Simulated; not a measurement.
Start from MoTe$_{2}$ in the 2H-MoS2 type structure (space group P6_3/mmc, No. 194; layered, stacked along the Cartesian z axis).

```cif
data_Mo2Te4
_chemical_formula_sum 'Mo2 Te4'
_space_group_name_H-M_alt 'P63/mmc'
_space_group_IT_number 194
_space_group_name_Hall '-P 6c 2c'
_cell_length_a 3.54193
_cell_length_b 3.54193
_cell_length_c 14.18201
_cell_angle_alpha 90.000
_cell_angle_beta 90.000
_cell_angle_gamma 120.000
loop_
_atom_site_label
_atom_site_type_symbol
_atom_site_symmetry_multiplicity
_atom_site_Wyckoff_symbol
_atom_site_fract_x
_atom_site_fract_y
_atom_site_fract_z
_atom_site_occupancy
Mo1 Mo 2 d 0.66667 0.33333 0.25000 1
Te1 Te 4 f 0.33333 0.66667 0.12347 1
```

Computed with r2SCAN+rVV10, PAW, 500 eV (no spin-orbit coupling), earlier PAW set.

Before the change:

| Quantity | Result |
|---|---|
| Volume per atom | 25.68 Å³ |

One thing is altered: the layers are restacked (one layer a cell, next layer not shifted, start P-6m2; a/√3 is a third of the long diagonal of a hexagonal layer's cell, and shifts in brackets are in units of the in-plane vectors) and relaxed.

Starting cell:

```yaml
crystal:
  lattice:
    - [-1.77097, -3.06740, 0.00000]
    - [-1.77097, 3.06740, 0.00000]
    - [0.00000, 0.00000, -7.09100]
  atoms:
    - { symbol: Te, position: [0.33333, 0.66667, 0.00000] }
    - { symbol: Mo, position: [0.66667, 0.33333, 0.74695] }
    - { symbol: Te, position: [0.33333, 0.66667, 0.49389] }
```

**Question.** What happens to the gap character, energy relative to the base and volume per atom?

**Answer.** The gap character (in this cell's own zone, which can be folded) comes out as indirect, H → K–Γ (40 % along); the energy rises by 34 meV/atom; the volume per atom increases by 2.61 Å³, from 25.68 Å³ to 28.29 Å³.

Spin-orbit coupling, missing from the scalar runs, can matter with Te. Whether these cells are dynamically stable was not tested. Labels are those of the standard path for the cell's own space group.
